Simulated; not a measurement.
## A computed series for TiS2: pressure series

The reference is TiS2 in the CdI2 type structure (space group P-3m1, No. 164; layered, stacked along the Cartesian z axis).

```
CELL_PARAMETERS angstrom
      3.29803     0.00000     0.00000
     -1.64902     2.85618     0.00000
      0.00000     0.00000     5.34013
ATOMIC_POSITIONS crystal
  Ti 0.00000 0.00000 0.00000
  S  0.33333 0.66667 0.26875
  S  0.66667 0.33333 0.73125
```

Cell and atoms are relaxed at each pressure.

Computed with PBEsol-D3(BJ) (PAW; 420 eV plane waves; without spin-orbit coupling).

```csv
variant,c/a ratio,volume per atom
base,1.619,16.77 Å³
pressure −2 GPa,1.641,17.49 Å³
pressure −1 GPa,1.628,17.09 Å³
pressure 0.9 GPa,?,?
pressure 2.1 GPa,1.608,16.22 Å³
pressure 4.5 GPa,1.602,15.72 Å³
pressure 9 GPa,1.601,14.98 Å³
pressure 15 GPa,1.606,14.22 Å³
pressure 22.5 GPa,1.618,13.48 Å³
pressure 30 GPa,1.630,12.88 Å³
```

Fill in the withheld entries from the trend.


- pressure 0.9 GPa, c/a ratio: 1.614
- pressure 0.9 GPa, volume per atom: 16.52 Å³

Load acts through the strain it causes; cell and atoms are relaxed under it. No phonon test of stability was made. Competing high-pressure phases were not computed. The final runs are not spin-polarised.
